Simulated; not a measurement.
Functionals compared on a 2x2 cell of the clean (110) surface of bcc V, in the program (plane waves, PAW). The structure was relaxed with PBE; the other rows are single points on it. Cutoff 420 eV (500 eV for r2SCAN).

Model: 16-atom slab, 6.1 Å thick at the start (thin: gaps and levels are the slab's own), 6x6x1 mesh, Fermi-Dirac 0.1 eV, dipole correction, 8 atoms held, the rest relaxed; symmetry of the start imposed; no spin, no spin-orbit, no U. These notes are the PBE run's.

```tsv
functional	work function of the top face (eV)	rough cost of the single point
PBE	4.73	–
RPBE	4.61	roughly 80 core-seconds
r2SCAN	4.85	roughly 3 core-minutes
```

The program is a code for electronic structure.
